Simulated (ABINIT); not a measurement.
**A short convergence ladder for HfO2 (Fm-3m, 3 atoms in the cell)**

```xyz
3
Lattice="0.0000 2.5324 2.5324 2.5324 0.0000 2.5324 2.5324 2.5324 0.0000" Properties=species:S:1:pos:R:3 pbc="T T T"
Hf     0.0000     0.0000     0.0000
O      1.2662     1.2662     1.2662
O      3.7986     3.7986     3.7986
```

Base method: PBE, PAW (JTH v2.0 PBE PAW) (plane waves; ABINIT 10.0.3).

Base settings: pseudos = [Hf.GGA_PBE-JTH.xml, O.GGA_PBE-JTH.xml]; ecut = 653 eV; pawecutdg = 1306 eV; occopt = 3; tsmear = 0.00073499 Ha; ngkpt = 5 5 5; nshiftk = 1; shiftk = 0 0 0; potentials = JTH v2.0 PBE PAW; nband = 17.

**The force threshold of a relaxation**

On HfO₂ (I4mm, 3 atoms in the cell): one atom moved by 0.15 angstrom.

In this ladder: ionmov = 2; ntime = 40.

The mesh stays at the base's, so the ladder's end is converged at best in this setting alone.

Only quantities that move along the ladder and can be compared are tabulated.

These are the values that this program gave, and no reference: the one-centre exchange-correlation terms come from a truncated expansion.

| tolmxf | free energy less the last step's (meV/atom) | largest force left (eV/Å) | relaxation steps |
|---|---|---|---|
| 0.00389 Ha/bohr | 0.79 | 0.1640 | 3 |
| 0.00194 Ha/bohr | 0.01 | 0.0216 | 4 |
| 0.000972 Ha/bohr | 0.01 | 0.0216 | 4 |
| 0.000583 Ha/bohr | 0.01 | 0.0216 | 4 |
| 0.000389 Ha/bohr | 0.00 | 0.0001 | 5 |
| 0.000194 Ha/bohr | 0.00 | 0.0001 | 5 |
| 9.72e-05 Ha/bohr | 0.00 | 0.0001 | 5 |
| 3.89e-05 Ha/bohr | 0.00 | 0.0001 | 5 |
| 1.94e-05 Ha/bohr | 0.00 | 0.0001 | 5 |

Coarsest tolmxf that holds the largest force left within 0.005 eV/Å of the last step, with all finer ones: 0.000389 Ha/bohr; the step before is off by 0.021 eV/Å.

Coarsest tolmxf that holds the free energy within 0.1 meV/atom of the last step, with all finer ones: 0.00194 Ha/bohr; the step before is off by 0.79 meV/atom.

On the base run: the starting cell has typed, rounded lattice constants, without a prior relaxation at this level. Its lattice was rescaled by up to half a per cent.
